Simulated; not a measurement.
Results of r²SCAN+rVV10 (plane waves, PAW) for spinel LiMn₂O₄.

Run with plane-wave cutoff 560 eV, 12×12×12 k mesh, Fermi–Dirac smearing 0.05 eV, spin-polarised with parallel moments that settled in a low-spin state (10 μB per Li₂Mn₄O₈ cell), scalar-relativistic PAW data made under PBE.

Pressure at four volumes; x = ln(V/9.285 Å³). One pressure is withheld.

| V (Å³/atom) | x | P (GPa) |
|---|---|---|
| 8.914 | -0.0408 | ? |
| 9.100 | -0.0201 | 3.45 |
| 9.285 | 0.0000 | -0.02 |
| 9.657 | 0.0393 | -5.93 |

Question: Pass a parabola P(x) through the three rows shown, estimate the bulk modulus and its pressure derivative near zero pressure, and predict the withheld pressure.

Answer: Slopes between the rows: (-0.02 − (3.45))/(0.0000 − (-0.0201)) = -172.64 and (-5.93 − (-0.02))/(0.0393 − (0.0000)) = -150.38 GPa. Their difference over the span 0.0594 is c = 22.26/0.0594 = 374.7 GPa, so P(x) = 3.45 + (-172.64)(x − (-0.0201)) + 374.7 (x − (-0.0201))(x − (0.0000)). At the middle row B = −dP/dx = −[-172.64 + 374.7 × 0.0201] = 165.1 GPa, and B′ = dB/dP = 2c/B = 4.5. At x = -0.0408 the parabola gives 7.34 GPa; the run gives 7.30 GPa. The Birch–Murnaghan fit to the energies at all volumes has B0 = 164 GPa and B′ = 4.3.

Note: the magnetic order was assumed, not searched for or taken from measurement; the formula asks for a mixed valence, which symmetry can spread over equal sites; charge order can open a gap; the relaxation could not lower the start's symmetry, so the cell can be a saddle point above a distorted one; manganese is high-spin in the real spinel, so the pressures and bulk modulus here belong to a low-spin state, whose volume lies 7 % below that of the published cell; functionals without U or exact exchange can leave correlated insulators metallic, so the missing gap need not be real.
